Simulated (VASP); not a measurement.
## ZnF2: stress against strain

ZnF2 (rutile, P4_2/mnm, 11.660 Å³/atom and stress up to 0.24 GPa in the relaxed cell, c along z) under a strain ε along c (axis z), the other axes held. PBEsol in VASP (plane waves, PAW), 600 eV, 8×8×10 Γ-centred mesh, Gaussian smearing 0.05 eV; ions are relaxed, or left where forces stay under 0.02 eV/Å, within the symmetry of each cell. Stress is positive for a compressed cell.

Here s stands for strain and y for stress zz.

| strain (%) | stress zz (GPa) |
|---|---|
| -1.50 | 2.87 |
| -1.00 | 1.84 |
| 0.00 | -0.24 |
| 1.50 | -3.05 |
| 3.00 | ? |

The 4 complete rows are fitted with a straight line, y against s. Means: s -0.25000, y 0.355. About the means, the sum of products is -10.365 and the sum of squares of s is 5.2500; the slope is their ratio. Least squares gives y = -0.139 - 1.9743·s. Residuals (row less fit): 0.048, 0.005, -0.101, 0.050; standard error 0.087 (degrees of freedom: 2). The slope gives the elastic constant C33 = 197 ± 4 GPa (± standard error of the fit, which holds the terms cut off).

**Question.** Estimate the missing y (s = 3.00); what did the run itself give?

**Answer.** y = -0.139 - 1.9743 × 3.0 = -6.062 GPa. The calculation gives -5.69 GPa, 0.372 GPa above the prediction (4.3 % of the range of y in the table). The row lies outside the fitted rows, so this is an extrapolation. From the scatter of the fitted rows alone, a prediction at this place has a standard error of 0.157 GPa, so the miss is 2.4 times that.

A polynomial of degree 2 through the 9 other runs of the series gives -5.68 there, so most of the miss is curvature that the fit leaves out. Rows are the converged runs of the series near zero and its far end, less any whose ions stayed unrelaxed beside relaxed ones; series whose fitted rows scatter by over a few per cent of the range, as at a crossing or softening among them, aren't shown in this form. Most that stay on the fit to the last digits aren't either.
